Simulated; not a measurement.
Response to strain in WS2

The reference is WS$_{2}$ in the 2H-MoS2 type structure (space group P6_3/mmc, No. 194; a = 3.115 Å, c = 11.773 Å; layered, stacked along the Cartesian z axis). Axes: x lies along a and z along c of the hexagonal cell.

Strains are applied to the cell and any free atomic positions relax; under stress the whole cell relaxes.

All numbers come from PBEsol-D3(BJ), no spin-orbit coupling, earlier PAW set.

Notes on the quantities. pressure: mean of the normal stresses, compression positive.

```json
[
 {"change": "base", "band gap": "0.66 eV", "pressure": "0.00 GPa", "electron mass": "0.39 mₑ along c, 0.46 mₑ across (off the special points)", "hole mass": "0.96 mₑ along c, 0.46 mₑ across (at Γ)", "gap character": "indirect, Γ → K–Γ (44 % along)"},
 {"change": "isotropic strain +1.04 %", "band gap": "0.74 eV", "pressure": "-2.65 GPa", "electron mass": "0.43 mₑ along c, 0.52 mₑ across (off the special points)", "hole mass": "0.97 mₑ along c, 0.47 mₑ across (at Γ)", "gap character": "–"},
 {"change": "uniaxial strain ε_xx = +0.34 %", "band gap": "0.66 eV", "pressure": "-0.39 GPa", "electron mass": "0.39 mₑ along z, 0.48 mₑ across (off the special points)", "hole mass": "0.97 mₑ along z, 0.45 mₑ across (at Γ)", "gap character": "indirect, Γ → k = (0.167, 0.167, 0) in the run's primitive reciprocal basis"},
 {"change": "uniaxial strain ε_xx = +1.05 %", "band gap": "0.67 eV", "pressure": "-1.18 GPa", "electron mass": "0.40 mₑ along z, 0.49 mₑ across (off the special points)", "hole mass": "0.42 mₑ along x, 0.47 mₑ along y, 1.00 mₑ along z (at Γ)", "gap character": "indirect, Γ → k = (0.167, 0.167, 0) in the run's primitive reciprocal basis"},
 {"change": "tensor shear ε_yz = −0.90 %", "band gap": "0.65 eV", "pressure": "0.04 GPa", "electron mass": "0.39 mₑ along z, 0.46 mₑ across (off the special points)", "hole mass": "0.95 mₑ along z, 0.46 mₑ across (at Γ)", "gap character": "indirect, Γ → Γ–C (56 % along)"},
 {"change": "tensor shear ε_xz = +0.73 %", "band gap": "0.66 eV", "pressure": "0.03 GPa", "electron mass": "0.38 mₑ along z, 0.48 mₑ across (off the special points)", "hole mass": "0.95 mₑ along z, 0.46 mₑ across (at Γ)", "gap character": "indirect, Γ → k = (0.167, 0.167, 0) in the run's primitive reciprocal basis"},
 {"change": "uniaxial stress, 5 GPa compression along x", "band gap": "0.64 eV", "pressure": "–", "electron mass": "0.43 mₑ along x, 0.46 mₑ along y, 0.38 mₑ along z (off the special points)", "hole mass": "0.57 mₑ along x, 0.44 mₑ along y, 0.89 mₑ along z (at Γ)", "gap character": "indirect, Γ → Σ₀–Γ (44 % along)"},
 {"change": "tensor shear ε_yz = +2.16 %", "band gap": "0.64 eV", "pressure": "0.21 GPa", "electron mass": "0.45 mₑ along x, 0.48 mₑ along y, 0.38 mₑ along z (off the special points)", "hole mass": "0.94 mₑ along z, 0.46 mₑ across (at Γ)", "gap character": "indirect, Γ → Γ–C (56 % along)"},
 {"change": "uniaxial stress, 2 GPa compression along x", "band gap": "0.65 eV", "pressure": "–", "electron mass": "0.44 mₑ along x, 0.47 mₑ along y, 0.38 mₑ along z (off the special points)", "hole mass": "0.50 mₑ along x, 0.45 mₑ along y, 0.93 mₑ along z (at Γ)", "gap character": "indirect, Γ → Σ₀–Γ (44 % along)"}
]
```

Spin-orbit coupling, missing from the scalar runs, can matter with W. Effective masses come from finite differences of ±0.01 Å⁻¹. Stability under load was not tested beyond the relaxation. k-point labels follow each cell's own Brillouin zone. The conduction edge at k = (0.167, 0.167, 0) is a point of the 12 × 12 × 3 mesh, while the base's edge, at (0.185, 0.185, 0), was found on a finer line. Gaps and electron masses in those rows can therefore be slightly too high, and their small differences from the base aren't resolved.
